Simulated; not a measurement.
Relaxation of the outer planes of the (211) surface of NiAl in its 1x1 cell (cut with top plane Al + Ni, bottom plane Al + Ni), outermost plane spacing 1.18 Å in the ideal cut.

Computed with PBE (plane waves to 420 eV, PAW).

Model: 20-atom slab, Al10Ni10, 10.6 Å thick at the start, 9x8x1 mesh, Fermi-Dirac 0.1 eV, dipole correction, all atoms relaxed; start symmetry kept, larger cells not searched; no spin (magnetic order not tried), no spin-orbit, no U.

```
plane    atoms  bulk spacing to the next (Å)  relaxed spacing (Å)  change (%)         rumpling (Å)
-----  -------  ----------------------------  -------------------  ----------  -------------------
1      Al + Ni                         1.181           (withheld)  (withheld)           (withheld)
2      Al + Ni                         1.181                1.295         9.7  0.10 (Al outermost)
```

Task: Complete the blanks.

Result: 
- 1, relaxed spacing (Å): 0.982
- 1, change (%): -16.8
- 1, rumpling (Å): 0.15 (Al outermost)
